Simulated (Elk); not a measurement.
Worked example: self-consistent single point of Tl (P6_3/mmc, 2 atoms in the cell) in Elk.

Level of theory: Elk with PBE, all-electron FP-LAPW, Elk's shipped species files, default APW+lo basis.

The change in words: lattice scaled by 0.98. Reference geometry:
```
CELL_PARAMETERS angstrom
      3.56099     0.00000     0.00000
     -1.78050     3.08391     0.00000
      0.00000     0.00000     5.74933
ATOMIC_POSITIONS crystal
  Tl 0.33333 0.66667 0.25000
  Tl 0.66667 0.33333 0.75000
```

Reference input (self-consistent single point, DFT, PBE, all-electron FP-LAPW, Elk's shipped species files, default APW+lo basis): xctype = 20; stype = 0; swidth = 0.00999582 Ha; ngridk = 7 7 4; maxscl = 100. This run's input differs from it in these lines:

```diff
@@ -16,8 +16,8 @@
 scale
-  6.729299029
+  6.594713093
 
 avec
-    1.0000000000    0.0000000201    0.0000000000
-   -0.5000000174    0.8660253937    0.0000000000
-    0.0000000000    0.0000000000    1.6145297429
+    1.0000000000    0.0000000079    0.0000000000
+   -0.5000000068    0.8660253998    0.0000000000
+    0.0000000000    0.0000000000    1.6145296001
```

The program printed (abridged):

```
│ Self-consistent loop started │
│ Loop number : 1 │
 total energy                :     -40580.0396678
│ Loop number : 2 │
 total energy                :     -40580.2395715
RMS change in Kohn-Sham potential (target) :   0.2042988050     (  0.1000000000E-05)
Absolute change in total energy (target)   :   0.1999036350     (  0.1000000000E-03)
│ Loop number : 3 │
 total energy                :     -40580.3288074
RMS change in Kohn-Sham potential (target) :   0.1899332662     (  0.1000000000E-05)
Absolute change in total energy (target)   :   0.1392118477     (  0.1000000000E-03)
│ Loop number : 4 │
   [... lines left out ...]
Absolute change in total energy (target)   :   0.4264234303E-03 (  0.1000000000E-03)
│ Loop number : 14 │
 total energy                :     -40577.3905800
RMS change in Kohn-Sham potential (target) :   0.2104594422E-07 (  0.1000000000E-05)
Absolute change in total energy (target)   :   0.1272546942E-03 (  0.1000000000E-03)
│ Loop number : 15 │
 total energy                :     -40577.3905757
RMS change in Kohn-Sham potential (target) :   0.1193035955E-07 (  0.1000000000E-05)
Absolute change in total energy (target)   :   0.3609021951E-04 (  0.1000000000E-03)
Convergence targets achieved

│ Loop number : 16 │

Energies :
 Fermi                       :     0.180940863365
 total energy                :     -40577.3905764

Density of states at Fermi energy :    37.86478455
 (states/Hartree/unit cell)

Estimated indirect band gap :   0.8363358883E-02
 from k-point     10 to k-point     12
Estimated direct band gap   :   0.1546527915E-01
 at k-point      6

Charges :
 core                        :    124.0000000
 valence                     :    38.00000000
 interstitial                :    2.898232305
 muffin-tins (core leakage)
  species :    1 (Tl)
   atom    1                 :    79.55088385     (  0.3732343120E-04)
   atom    2                 :    79.55088385     (  0.3732343120E-04)
 total in muffin-tins        :    159.1017677
 total calculated charge     :    161.9978667
 total charge                :    162.0000000
 error                       :   0.2133287046E-02

│ Self-consistent loop stopped │
```

The run converged in 16 iterations. The count includes the last loop, which Elk runs after its targets are met. Against the reference run the total energy goes up by 4.0 meV/atom.

The starting cell comes from a database of computed structures (which also holds hypothetical and non-ambient phases and stackings), without a prior relaxation at this level. Its lattice was rescaled by a random factor within 2.5 % of one. For this run, on top of that: lattice scaled by 0.98. Spin-orbit coupling is off. Values depend on the basis (sphere radii, cutoffs, local orbitals), which need not be converged. The log's line on a gap gives a spacing of levels on this mesh, which the program prints for metals too.
